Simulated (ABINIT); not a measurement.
Band structure of CsI (P1, 2 atoms in the cell).

```yaml
crystal:
  lattice:
    - [4.66521, 0.00000, 0.00000]
    - [0.00000, 4.66521, 0.00000]
    - [0.00000, 0.00000, 4.66521]
  atoms:
    - { symbol: Cs, position: [0.99783, 0.99633, 0.99970] }
    - { symbol: I, position: [0.50217, 0.50367, 0.50030] }
```

Computed with PBE, PAW (JTH v2.0 PBE PAW) (plane waves; ABINIT).

Settings: pseudos = [Cs.GGA_PBE-JTH.xml, I.GGA_PBE-JTH.xml]; ecut = 21 Ha; pawecutdg = 42 Ha; pawxcdev = 0; ixc = 11; occopt = 3; tsmear = 0.00183747 Ha; ngkpt = 5 5 5; nshiftk = 1; shiftk = 0 0 0; potentials = JTH v2.0 PBE PAW; kptopt = 1; nstep = 80.

The starting cell comes from a database of computed structures (which also holds hypothetical and non-ambient phases and stackings), without a prior relaxation at this level. Its atoms were displaced at random from the sites of space group no. 221. Spin-orbit coupling is off.

Predict the gap along the standard path and the places of the band edges.

The gap along the path is 3.68 eV, from M to Γ; the smallest direct gap on it is 3.77 eV.

Levels in eV from the top of the valence band on the SCF mesh, bands 5 to 12:
```csv
point,5,6,7,8,9,10,11,12
Γ,-7.14,-0.06,-0.06,-0.06,3.72,4.30,4.31,7.67
X,-7.10,-1.37,-0.17,-0.17,5.27,6.26,6.48,6.90
M,-7.06,-0.77,-0.77,0.04,4.28,4.93,6.12,6.12
R,-7.36,-1.12,-1.12,-1.12,7.02,7.02,7.03,7.61
```
